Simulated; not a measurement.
# A computed series for BAs: response to strain

Start from BAs in the zinc blende structure (space group F-43m, No. 216).

```
BAs
1.0
    0.00000     2.40463     2.40463
    2.40463     0.00000     2.40463
    2.40463     2.40463     0.00000
B As
1 1
Direct
  0.00000   0.00000   0.00000
  0.25000   0.25000   0.25000
```

Cartesian axes are those of the cell as printed.

Strains are applied to the cell and any free atomic positions relax; under biaxial strain the out-of-plane vector relaxes too.

Level of theory: PBE (PAW, spin-orbit coupling left out).

Notes on the quantities. energy relative to the base: free energy F.

```tsv
biaxial strain, plane normal [001], relaxed out of plane (%)	energy relative to the base (meV/atom)
-3	25.1
-2.5	17.2
-2	10.9
-1.5	6.1
-1	?
-0.5	0.7
0	0.0
```

Fit ΔE = Aε² + Bε³ (ε in %) to the rows shown and predict the withheld row.

Least squares on the printed values gives A = 2.61 and B = -0.060 meV/atom (largest residual 0.0 meV/atom); this predicts 2.7 meV/atom, and the run gives 2.7 meV/atom, in agreement.

Whether these cells are dynamically stable was not tested.
